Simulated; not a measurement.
## What tensor shear ε_yz = +3.47 % does to HfN

The parent structure is HfN in the rock salt structure (space group Fm-3m, No. 225; a = 4.548 Å; relaxed with 0.1 eV smearing). Axes: x, y, z lie along the cube axes.

Now apply this change: a pure shear with ε_yz = ε_zy = 0.0347, atoms relaxed at fixed cell.

Calculations: PBE (PAW; 420 eV plane waves; without spin-orbit coupling). k-mesh 22×22×22 (Γ-centred); smearing 0.1 eV (Fermi–Dirac).

```csv
quantity,base,changed,shift
volume per atom,11.76 Å³,11.75 Å³,-0.01 Å³
space group,Fm-3m (No. 225),Immm (No. 71),–
shortest interatomic distance,2.274 Å,2.274 Å,0.000 Å
energy relative to the base (free energy F),0 meV/atom,+21 meV/atom,+21 meV/atom
"pressure (mean of the normal stresses, compression positive)",0.0 GPa,0.4 GPa,+0.4 GPa
band gap,zero,zero,–
"stress (xx, yy, zz, yz, xz, xy; compression positive)",–,"(-0.3, 0.8, 0.8, -8.4, 0.0, 0.0) GPa",–
```

The cells carry an imposed strain or load. No phonon test of stability was made. All final runs are without spin polarisation. An odd electron count without spin: HfN.
